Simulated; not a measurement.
Start of a relaxation of zinc blende BAs, (110) cell, strained to ZnO (held in plane at the lattice of ZnO):

```yaml
crystal:
  lattice:
    - [3.26561, 0.00000, 0.00000]
    - [0.00000, 4.61815, 0.00000]
    - [0.00000, 0.00000, 3.48143]
  atoms:
    - { symbol: B, position: [0.00000, 0.00000, 0.00000] }
    - { symbol: As, position: [0.50000, 0.25000, 0.00000] }
    - { symbol: B, position: [0.50000, 0.50000, 0.50000] }
    - { symbol: As, position: [0.00000, 0.75000, 0.50000] }
```

Calculation: PBE (plane waves to 420 eV, PAW). Scalar-relativistic, without spin–orbit coupling. Its k-point mesh 10×7×9, Fermi–Dirac width 0.01 eV.

Held fixed: cell quantities a, b, angles; free forces relaxed under 0.01 eV/Å.

### Question
What does it relax into, and how much energy is released?

### Answer
The energy falls by 0.024 eV, and the end has space group Imm2, which the start had and the run cannot lower.

```yaml
crystal:
  lattice:
    - [3.26561, 0.00000, 0.00000]
    - [0.00000, 4.61815, 0.00000]
    - [0.00000, 0.00000, 3.44846]
  atoms:
    - { symbol: B, position: [0.00000, 0.99690, 0.00000] }
    - { symbol: As, position: [0.50000, 0.25310, 0.00000] }
    - { symbol: B, position: [0.50000, 0.49690, 0.50000] }
    - { symbol: As, position: [0.00000, 0.75310, 0.50000] }
```
